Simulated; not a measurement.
**What electrons 1.0×10^22 cm⁻³ does to PbTiO3**

The parent structure is PbTiO$_{3}$ in the cubic perovskite structure (space group Pm-3m, No. 221; a = 3.9664 Å).

The change: 0.624 electrons added to each cell, a density of 1.0×10^22 cm⁻³, with a uniform compensating background at fixed cell and a 300 K Fermi–Dirac width.

Method: PBE/PAW, without spin-orbit coupling. Γ-centred 12×12×12 mesh, Fermi–Dirac width 0.0259 eV.

The gap between the host's bands rises by 0.806 eV to 2.46 eV and the valley order (the lowest conduction-band minima on the path, energy above the VBM, named in the base's zone) goes from Γ 1.66 eV to X along ⟨100⟩ 2.46 eV; Γ 2.51 eV; a point along ⟨111⟩, about 0.7 Å⁻¹ from Γ 2.97 eV. The Fermi level relative to the doped band's edge (positive inside the band; to 0.05 eV) is +0.50 eV.

Charged cell with a jellium background: band edges are those of the host's band count, energies are not comparable with the neutral cell, and many-body gap narrowing is missing. Spin-orbit coupling, missing from the scalar runs, can matter with Pb. No phonon test of stability was made. All final runs are without spin polarisation. Many cubic perovskites are stable only at high temperature; tilts and polar distortions were not tested. This is not the structure that PbTiO3 has at room temperature and ambient pressure.
